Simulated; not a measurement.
## How far PBE and r2SCAN part for CsPbBr3, pressure −1 GPa

Base system: CsPbBr3 in the cubic perovskite structure (space group Pm-3m, No. 221; a = 6.003 Å).

(Cell as relaxed with PBE.)

Levels (PAW): PBE (420 eV, no SOC); r2SCAN (500 eV, no spin-orbit coupling).

Each level relaxes its own structure.

```csv
base,PBE,r2SCAN
volume per atom,43.26 Å³,41.87 Å³
lattice parameter a,6.003 Å,5.938 Å
band gap,1.78 eV,2.03 eV
```

Modification: a negative pressure, −1 GPa.

```csv
quantity,PBE,r2SCAN
"electron mass (degenerate bands, along [100])","0.100, 0.92, 0.92 mₑ (at R)","0.099, 0.89, 0.89 mₑ (at R)"
band gap,1.97 eV,2.23 eV
```

PBE's band gap lies 0.26 eV below r2SCAN's. Neither level is exact; r2SCAN is the comparison here, not a measurement.

Spin-orbit coupling, missing from these runs, strongly lowers the gap of lead halide perovskites and splits the threefold conduction-band edge at R, so the gaps and degenerate electron masses here hold only for the scalar-relativistic bands. Load acts through the strain it causes; cell and atoms are relaxed under it. Effective masses come from finite differences of ±0.01 Å⁻¹. Whether these cells are dynamically stable was not tested. Many cubic perovskites are stable only at high temperature; tilts and polar distortions were not tested. This is not the structure that CsPbBr3 has at room temperature and ambient pressure.
